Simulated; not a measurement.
**A computed series for Ag2O: response to strain**

The reference is Ag$_{2}$O (space group Pn-3m, No. 224; a = 4.8124 Å).

Strains are applied to the cell and any free atomic positions relax.

Level of theory: DFT with PBE, PAW potentials and a 420 eV plane-wave cutoff, without spin-orbit coupling.

Notes on the quantities. energy relative to the base: free energy F.

| change | pressure | energy relative to the base | shortest interatomic distance |
|---|---|---|---|
| base | 0.0 GPa | 0 meV/atom | 2.084 Å |
| isotropic strain +0.60 % | -1.2 GPa | +1.3 meV/atom | 2.096 Å |
| isotropic strain +1.20 % | -2.3 GPa | +5.0 meV/atom | 2.109 Å |
| isotropic strain +1.80 % | -3.3 GPa | +11 meV/atom | 2.121 Å |
| isotropic strain +2.40 % | ? | ? | 2.134 Å |
| isotropic strain +3.00 % | -4.9 GPa | +29 meV/atom | 2.146 Å |

**Question.** Some entries are withheld; estimate them.

**Answer.** 
- isotropic strain +2.40 %, pressure: -4.1 GPa
- isotropic strain +2.40 %, energy relative to the base: +19 meV/atom

PBE gives no gap for the base cell, though real Ag2O is a semiconductor. The 7×7×7 k-mesh was chosen for an insulator and is coarse for a gapless state. No phonon test of stability was made. No Hubbard U is applied. All final runs are without spin polarisation.
